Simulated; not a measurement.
We consider antifluorite Be2C, described by r²SCAN (PAW).

Run with plane-wave cutoff 600 eV, 16×16×16 k mesh, finite displacements, scalar-relativistic PAW data made under PBE.

Computed at the level's own relaxed cell.

Harmonic phonon frequencies (cm⁻¹; i marks an imaginary mode; at Γ without the LO shift):

```json
[
 {"q point": "Γ", "frequencies": "0 0 0 642 642 642 710 710 710"},
 {"q point": "X", "frequencies": "401 401 415 627 627 729 729 794 983"},
 {"q point": "L", "frequencies": "437 437 612 612 627 665 665 816 816"}
]
```

No imaginary mode appears at these points.

The program is an electronic-structure code.
